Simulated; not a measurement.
The parent structure is BeS in the zinc blende structure (space group F-43m, No. 216; a = 4.838 Å). Axes: x, y, z lie along the cube axes.

The values are results of PBEsol, no spin-orbit coupling, not measurements.

Before the change:

* **Pressure**: -0.01 GPa
* **Band gap**: 2.91 eV
* **Volume per atom**: 14.16 Å³
* **Smallest direct gap**: 5.54 eV

The change: biaxial strain +0.83 %, plane normal [111], relaxed out of plane (Cartesian); in-plane vectors clamped, the third vector and the atoms free.

Task: Predict the new pressure.

Result: The pressure (mean of the normal stresses, compression positive) shrinks by 1.24 GPa to -1.25 GPa.

Task: What does the calculation give for the band gap after the change?

Result: The band gap decreases by 0.03 eV to 2.88 eV.

Task: Estimate the effect on the volume per atom.

Result: The volume per atom grows by 0.188 Å³, from 14.16 Å³ to 14.34 Å³.

Task: Predict the new smallest direct gap.

Result: The smallest direct gap falls by 0.107 eV, from 5.54 eV to 5.44 eV.

No phonon test of stability was made.
